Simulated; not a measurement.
# How far PBE and r2SCAN part for Lu, pressure 10 GPa

Base system: Lu in the hcp (Mg type) structure (space group P6_3/mmc, No. 194; a = 3.507 Å, c = 5.462 Å).

(Cell as relaxed with PBE.)

Levels (PAW, earlier PAW set): PBE (420 eV, spin-orbit coupling left out); r2SCAN (500 eV, no spin-orbit coupling).

Each level relaxes its own structure.

```tsv
base	PBE	r2SCAN
volume per atom	29.09 Å³	28.99 Å³
lattice parameter a	3.507 Å	3.504 Å
band gap	zero	zero
```

The change: cell and atoms relaxed at a pressure of 10 GPa.

```tsv
quantity	PBE	r2SCAN
volume per atom	24.73 Å³	?
c/a ratio	1.555	?
```

Given the PBE results, estimate those of r2SCAN.


- volume per atom, r2SCAN: 24.65 Å³
- c/a ratio, r2SCAN: 1.542

PBE's volume per atom lies 0.08 Å³ above r2SCAN's (0.3 %); PBE's c/a ratio lies 0.013 above r2SCAN's. Neither level is exact; r2SCAN is the comparison here, not a measurement.

Load acts through the strain it causes; cell and atoms are relaxed under it. No phonon test of stability was made. Competing high-pressure phases were not computed.
